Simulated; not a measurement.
A zone-centre phonon calculation of Al2Pt (Fm-3m, 3 atoms in the cell) with the program.

Computed with LDA (PW92), PAW files made with PBE (plane waves).

```yaml
crystal:
  lattice:
    - [0.00000, 2.91142, 2.91142]
    - [2.91142, 0.00000, 2.91142]
    - [2.91142, 2.91142, 0.00000]
  atoms:
    - { symbol: Al, position: [0.25000, 0.25000, 0.25000] }
    - { symbol: Al, position: [0.75000, 0.75000, 0.75000] }
    - { symbol: Pt, position: [0.00000, 0.00000, 0.00000] }
```

Reference input (self-consistent single point, DFT, PBE, plane waves, PAW files): kpoints.mp_grid.grid = 13 13 13; hamiltonian.xc = pbe; hamiltonian.pseudopotentials = {kind: paw} (an earlier, softer set of the program's PAW files); scf.occupations.method = gaussian; scf.occupations.width = 0.0073 Ry. This run's input differs from it in these lines:

Input:
```diff
@@ -13,3 +13,3 @@
 hamiltonian:
-  xc: pbe
+  xc: lda
   pseudopotentials: { paw: { folder: ./paw }, kind: paw }
@@ -17,6 +17,4 @@
   occupations: { method: gaussian, width: 0.0073 Ry }
-output:
-  forces: true
-  eigenvalues: true
-  stress: true
+phonons:
+  method: dfpt
```

Log, with long lists cut:

```
SCF iter   1: F=—  HF=-13276.021627 eV  |F-HF|=—  |Δ(HF+E_count)|=         —  Δρ=9.54e-2  dr2=5.28e0  ethr=3.10e-3  ⟨swp⟩=5.2  Hψ=15968  notcnv=0
all-band conjugate gradients solve this SCF's bands
preconditioner: auto → Kerker (q_TF=auto, 2.419 Å⁻¹)
SCF iter   2: F=—  HF=-13274.777104 eV  |F-HF|=—  |Δ(HF+E_count)|=    1.24e0  Δρ=2.42e-2  dr2=1.57e-1  ethr=3.10e-3  ⟨swp⟩=2.1  Hψ=7604  notcnv=0  defer=50
   [... lines left out ...]
SCF iter   7: F=—  HF=-13274.762690 eV  |F-HF|=—  |Δ(HF+E_count)|=   1.31e-6  Δρ=2.42e-5  dr2=2.67e-7  ethr=7.67e-8  ⟨swp⟩=2.2  Hψ=4629  notcnv=0  defer=50
SCF iter   8: F=—  HF=-13274.762690 eV  |F-HF|=—  |Δ(HF+E_count)|=   4.32e-7  Δρ=3.65e-6  dr2=6.53e-9  ethr=1.11e-9  ⟨swp⟩=2.7  Hψ=5351  notcnv=0  defer=50
SCF iter   9: F=—  HF=-13274.762690 eV  |F-HF|=—  |Δ(HF+E_count)|=   1.76e-9  Δρ=6.68e-7  dr2=2.93e-10  ethr=2.72e-11  ⟨swp⟩=2.3  Hψ=4434  notcnv=0  defer=50
SCF iter  10: F=-13274.762690 eV  HF=-13274.762690 eV  |F-HF|=5.46e-12  |Δ(HF+E_count)|=  7.28e-12  Δρ=7.53e-8  dr2=1.67e-12  ethr=1.00e-12  ⟨swp⟩=5.6  Hψ=16173  notcnv=0
SCF 1 converged in 10 iterations: F = -13274.762690 eV  dr2 = 1.67e-12
DFPT response loops at Γ: preconditioner auto → Kerker (q_TF=auto, 2.419 Å⁻¹) (partly filled bands, converged f_vac=0.000) …
Free energy (F): -13274.762690 eV
Internal energy: -13274.757909 eV  (E = F + TS)
E sigma→0 (E₀):  -13274.760300 eV
Entropy (-TS):   -0.004781 eV (-1.594 meV/atom)
Fermi energy:    11.827612 eV
--- Phonons (Γ-DFPT): 2 representative perturbations + reference, on 196 of 2197 k-points (Σ response iterations 6) ---
  k mesh reduced under 8 symmetry operations, with k and −k counted as one. Each operation leaves every solved displacement unchanged or reverses it
  ASR residual: 3.298e-5 → 0.000e0 eV/Å²; symmetrization residual: 4.360e-6 eV/Å²
  ASR residual per site (eV/Å²): 3.30e-5 3.30e-5 2.48e-5
  Γ frequencies (cm⁻¹): 0.00 0.00 0.00 250.62 250.62 250.62 310.49 310.49 310.49
  non-analytic LO–TO correction: not included (Born effective charges unavailable; polar crystals: no LO–TO splitting at Γ)
```

The run converged in 10 iterations. 

Summary of the result:
* **Free energy E − TS (on the zero of these files)**: -13274.7627 eV
* **Fermi level (on the code's own zero)**: 11.83 eV
* **Zone-centre frequencies (cm⁻¹; negative means imaginary)**: 0, 0, 0, 251, 251, 251, 310, 310, 310

The starting cell comes from a database of computed structures (which also holds hypothetical and non-ambient phases and stackings), without a prior relaxation at this level. Its lattice was rescaled by a random factor within 2.5 % of one. Spin polarisation is off.

Cost on one core of a shared machine: roughly 80 s.
